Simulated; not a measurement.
The complex Y on the Ga site + N vacancy in wurtzite GaN (the Ga site; N 1.97 Å away) and its isolated parts, with the Fermi level 0.90 eV above the valence-band maximum, each in its stable bound charge state.

Level of theory: PBE, PAW (plane waves to 420 eV). Cell and caveats: 96-site cell; 2×2×2 shifted k-points; host gap 1.71 eV; charged states image-corrected; not converged in cell size; flagged in the runs: for some of the defects a host whose relaxation on this sampling wasn't shown to rest.

| defect | charge | E_f, elements as references (eV) |
|---|---|---|
| Y on the Ga site | 0 | -0.98 |
| N vacancy | +1 | 2.32 |
| Y on the Ga site + N vacancy [started at the Ga site; N 1.97 Å away] | +1 | 0.81 |

Binding energy, the parts less the complex: -0.98 + 2.32 − (0.81) = 0.53 eV, bound.
